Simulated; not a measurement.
Functionals compared on a constructed model of the (111)A surface of 3C silicon carbide, Si-terminated, (√3x√3)R30° B adatom at H3 (bottom of the slab: 3 H on 3 bottom sites), in the program (plane waves, PAW). The structure was relaxed with PBE; the other rows are single points on it. Cutoff 420 eV (500 eV for r2SCAN). HSE06 used the coarser mesh 4x4x1.

Model: 28-atom slab, 10.4 Å thick at the start with caps and adatoms (thin: gaps and levels are the slab's own), 6x6x1 mesh, Fermi-Dirac 0.025 eV, dipole correction, 6 atoms held, the rest relaxed; symmetry of the start imposed; no spin, no spin-orbit, no U. In PBE it lies 0.60 eV a 1x1 cell over the lowest computed structure of the same composition ((√3x√3)R30° B adatom at T4). These notes are the PBE run's.

```json
[
 {"functional": "PBE", "gap of the slab on its k-mesh (eV)": "0.99", "highest filled level below the top vacuum level (eV)": "5.34", "rough cost of the single point": "–"},
 {"functional": "r2SCAN", "gap of the slab on its k-mesh (eV)": "…", "highest filled level below the top vacuum level (eV)": "…", "rough cost of the single point": "about 90 core-seconds (a rough figure)"}
]
```

Fill in the missing entries.


- r2SCAN, gap of the slab on its k-mesh (eV): 1.24
- r2SCAN, highest filled level below the top vacuum level (eV): 5.45

The program is a first-principles code.
